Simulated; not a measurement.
Consider SnO (space group P4/nmm, No. 129; a = 3.7685 Å, c = 4.5571 Å; layered, stacked along the Cartesian z axis; relaxed with 0.1 eV smearing). Axes: x, y, z lie along a, b, c of the conventional cell.

Structures relaxed with PBEsol-D3(BJ), PAW, 420 eV (spin-orbit coupling left out).

Base:

Simulated powder pattern, Mo Kα, λ = 0.71073 Å (kinematic, ideal powder, no thermal factors, no anomalous dispersion; the 8 strongest lines at most, above 2 %, up to 2θ = 40°):

```tsv
2θ (°)	I/Imax (%)	hkl
14.06	100	(101)
15.33	30	(110)
21.74	20	(200)
23.68	30	(112)
25.98	37	(211)
29.22	13	(103)
36.71	12	(213)
39.33	11	(312)
```

Modification: uniaxial strain ε_zz = −2.40 %, all other strain components held at zero; the atoms relax in the strained cell.

After the change:

Simulated powder pattern, Mo Kα, λ = 0.71073 Å (kinematic, ideal powder, no thermal factors, no anomalous dispersion; the 8 strongest lines at most, above 2 %, up to 2θ = 40°):

```csv
2θ (°),d (Å),I/Imax (%),hkl
14.20,2.875,100,(101)
15.33,2.665,30,(110)
21.74,1.884,20,(200)
24.03,1.707,30,(112)
26.06,1.576,37,(211)
29.85,1.380,12,(103)
37.23,1.113,12,(213)
39.55,1.050,11,(312)
```

The indices refer to the base's conventional cell; one index is shown for lines that coincide.

Whether these cells are dynamically stable was not tested. All final runs are without spin polarisation.
